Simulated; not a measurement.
Take Li2Se in the anti-fluorite structure (space group Fm-3m, No. 225; a = 6.006 Å) as the base. Axes: x, y, z lie along the cube axes.

The values are results of DFT with PBE, PAW potentials and a 420 eV plane-wave cutoff, no spin-orbit coupling, not measurements.

The change: uniaxial strain ε_zz = +3.00 %, all other strain components held at zero, atoms relaxed at fixed cell.

Problem. Predict the stress tensor and what it implies for the stiffness.

Solution. Stress of the strained cell less that of the base (GPa, compression positive):
```
  -0.46    0.00    0.00
   0.00   -0.46    0.00
   0.00    0.00   -1.92
```

Then −Δσ_ii/ε with ε = 0.0300 gives secant stiffness values (nonlinear terms included at this strain): C33 ≈ 64 GPa, C13 ≈ 15 GPa and C23 ≈ 15 GPa.

Whether these cells are dynamically stable was not tested.
